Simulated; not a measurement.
Given:

```yaml
crystal:
  lattice:
    - [4.06068, 0.00000, 0.00000]
    - [-2.03034, 3.51666, 0.00000]
    - [0.00000, 0.00000, 7.65807]
  atoms:
    - { symbol: I, position: [0.66667, 0.33333, 0.25321] }
    - { symbol: Hg, position: [0.33333, 0.66667, 0.50000] }
    - { symbol: I, position: [0.66667, 0.33333, 0.74679] }
```

No spin polarisation.

A single point on hypothetical P6_3/mmc HgI2 with a change (one layer a cell, next layer not shifted, start P-6m2), its geometry relaxed with PBEsol-D3(BJ).

Method: r2SCAN, PAW, cutoff 500 eV, no spin-orbit coupling, earlier PAW set. Settings: 13×13×6 k-points, 0.05 eV Fermi–Dirac smearing.

Task: Predict the band gap, smallest direct gap, hole mass and width of the top valence band.

Result: The band gap is 0.58 eV and the smallest direct gap is 0.68 eV. The hole mass is 0.26 mₑ along c, 3.0 mₑ across (at K) and the width of the top valence band comes out as 1.29 eV.

Single points use the geometry relaxed with PBEsol-D3(BJ). With Hg and I present, leaving out spin-orbit coupling can change the band edges. Masses are band curvatures over ±0.01 Å⁻¹ around the edge. Whether these cells are dynamically stable was not tested. The cell was made from HgI$_{2}$ in the 2H-MoS2 type structure (space group P6_3/mmc, No. 194; a hypothetical phase, not in the database extracts checked; layered, stacked along the Cartesian z axis) by this change: the layers are restacked (one layer a cell, next layer not shifted, start P-6m2; a/√3 is a third of the long diagonal of a hexagonal layer's cell, and shifts in brackets are in units of the in-plane vectors) and relaxed.
